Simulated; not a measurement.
# What one layer a cell, next layer shifted by a/√3 one way, start R-3m does to hypothetical CdI2 type TeS2

Start from TeS2 in the CdI2 type structure (space group P-3m1, No. 164; a = 3.7429 Å, c = 5.4617 Å; a hypothetical phase, not in the database extracts checked; layered).

Perturbation: the layers are restacked (one layer a cell, next layer shifted by a/√3 one way, start R-3m; a/√3 is a third of the long diagonal of a hexagonal layer's cell, and shifts in brackets are in units of the in-plane vectors) and relaxed.

All numbers come from PBEsol-D3(BJ) (PAW; 420 eV plane waves; without spin-orbit coupling). Γ-centred 15×15×15 mesh, Fermi–Dirac width 0.05 eV, for the changed cell.

The volume per atom grows by 0.685 Å³ (22.09 Å³ → 22.77 Å³) and the energy increases by 0.01 eV/atom (to 0.01 eV only: unlike meshes or grids). The band gap becomes 0.12 eV (base: zero) (uncertain: the Fermi level lies in a band; the changed cell) and the gap between layers comes out as 2.54 Å. The layer repeat distance amounts to 5.64 Å.

With Te present, leaving out spin-orbit coupling can change the band edges. Stability against distortions was not tested. The final runs are not spin-polarised. A zero or small gap of TeS2 can be the functional's error rather than a property of the material.
